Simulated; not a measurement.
# V3Ga: pressure series

Consider V₃Ga in the A15 (Cr3Si type) structure (space group Pm-3n, No. 223; a = 4.723 Å; a cell from a computed database, its experimental status unchecked).

Cell and atoms are relaxed at each pressure.

Method: PBEsol (PAW, no spin-orbit coupling).

```tsv
P (GPa)	V (Å³/atom)
-2.01	13.313
-1.01	13.239
0.31	13.144
0.71	13.116
1.50	13.062
3.00	12.961
5.00	12.833
7.49	12.682
9.99	12.539
```

### Question
Fit a third-order Birch–Murnaghan equation of state.

### Answer
Least squares on P(V) = (3B₀/2)[(V₀/V)^(7/3) − (V₀/V)^(5/3)]·[1 + (3/4)(B₀′ − 4)((V₀/V)^(2/3) − 1)] gives V₀ = 13.17 Å³/atom, B₀ = 185 GPa and B₀′ = 4.1.

Load acts through the strain it causes; cell and atoms are relaxed under it. No phonon test of stability was made. No other phases were tried under pressure. Starting moments died away, wholly or in part, for the base; another magnetic solution may exist. All final runs are without spin polarisation. V3Ga has a high density of states at the Fermi level and may be magnetic at this level.
